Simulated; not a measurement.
The parent structure is KZnF₃ in the cubic perovskite structure (space group Pm-3m, No. 221; a = 4.127 Å). Axes: x, y, z lie along the cube axes.

Method: PBE, PAW, cutoff 420 eV, no spin-orbit coupling.

The change: uniaxial strain ε_zz = +0.60 %, all other strain components held at zero; the atoms relax in the strained cell.

Task: What happens to the stress?

Result: The stress (xx, yy, zz, yz, xz, xy; compression positive) is (-0.27, -0.27, -0.66, 0.00, 0.00, 0.00) GPa.

Stability against distortions was not tested. Many cubic perovskites are stable only at high temperature; tilts and polar distortions were not tested.
